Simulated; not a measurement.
# MoSe2 under a change: Mo → Re

Base system: MoSe2 in the 2H-MoS2 type structure (space group P6_3/mmc, No. 194; a = 3.277 Å, c = 12.731 Å; layered, stacked along the Cartesian z axis).

Modification: every Mo is replaced by Re, then cell and atoms are relaxed.

Level of theory: plane-wave PAW DFT at the PBE-D3(BJ) level (unnamed code 420 eV), spin-orbit coupling left out, earlier PAW set. k-mesh 17×17×4 (Γ-centred); smearing 0.05 eV (Fermi–Dirac), for the changed cell.

```csv
quantity,base,changed,shift
volume per atom,19.73 Å³,18.91 Å³,-0.82 Å³
density,7.12 g/cm³,10.07 g/cm³,+2.95 g/cm³
lattice parameter a,3.277 Å,3.200 Å,-0.077 Å
c/a ratio,3.885,3.999,+0.114
space group,P6_3/mmc (No. 194),P6_3/mmc (No. 194),–
shortest interatomic distance,2.526 Å,2.530 Å,+0.004 Å
band gap,0.74 eV,zero,–
```

Final structure:

```yaml
crystal:
  lattice:
    - [3.19986, 0.00000, 0.00000]
    - [-1.59993, 2.77116, 0.00000]
    - [0.00000, 0.00000, 12.79549]
  atoms:
    - { symbol: Re, position: [0.33333, 0.66667, 0.25000] }
    - { symbol: Re, position: [0.66667, 0.33333, 0.75000] }
    - { symbol: Se, position: [0.33333, 0.66667, 0.61486] }
    - { symbol: Se, position: [0.66667, 0.33333, 0.11486] }
    - { symbol: Se, position: [0.66667, 0.33333, 0.38514] }
    - { symbol: Se, position: [0.33333, 0.66667, 0.88514] }
```

Stability against distortions was not tested. As relaxed here, ReSe2 is a hypothetical phase, not in the database extracts checked. All final runs are without spin polarisation. ReSe2 has a high density of states at the Fermi level and may be magnetic at this level.
